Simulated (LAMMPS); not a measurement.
Melts of Pd (fcc) with 50 % of Pd sites Pt cooled to 300 K at several rates.

Level of theory: classical MD, pair style eam, the elements' _u3.eam files (universal-3 set of Foiles, Baskes and Daw); code LAMMPS.

```csv
cooling rate (K/s),energy above the crystal,state,density,coordination number of Pd by Pt,rough cost
1e+12,0.019 eV/atom,crystallised,16.7 g/cm³ (one sample),5.78 (counted to 3.34 Å),80 core-minutes
1e+13,0.069 eV/atom,partly crystallised (still largely disordered),16.5 g/cm³ (one sample),6.12 (counted to 3.50 Å),14 core-minutes
1e+14,0.084 eV/atom,glass,16.5 g/cm³ (one sample),6.35 (counted to 3.62 Å),4 core-minutes
```

Costs are rough and include melting and analysis.

Caution (rows 1e+12; 1e+13): the cell keeps the atom count and shape of the starting crystal, which eases freezing.
